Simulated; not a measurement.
GaAs under load (space group Imm2), r2SCAN with spin-orbit coupling, rigid bands. Condition of this run: biaxial stress in (110) of -2.4 GPa (compression positive) (the target of the relaxation). Band gap 0.59 eV, N_c = 2.43e17 cm⁻³ and N_v = 3.94e18 cm⁻³ at 300 K, conductivity masses along x (a = (-0.03, 2.83, 2.89) Å; b = (2.83, -0.03, 2.89) Å; c = (2.80, 2.80, 0.00) Å) of 0.0477 mₑ (electrons) and 0.186 mₑ (holes). Take k_BT = 0.02585 eV.

Task: What thermal injection velocity √(2k_BT/πm) limits a ballistic channel along the direction named?

Result: 2.46e7 cm/s for electrons and 1.25e7 cm/s for holes, a ratio of √(m_h/m_e) = 1.97, for dilute carriers.

Task: Find the intrinsic carrier density and the intrinsic Fermi level.

Result: n_i = √(N_c N_v) exp(−E_g/2k_BT) = 9.78e17 × exp(−11.41) = 1.1e13 cm⁻³. The level lies (k_BT/2) ln(N_v/N_c) = 36 meV from mid-gap (positive towards the conduction band). Each 0.1 eV added to the gap lowers n_i by a factor of 6.9.

Rigid bands with the computed gap; masses take one relaxation time for all states. Geometry: cell and atoms relaxed with PBEsol.
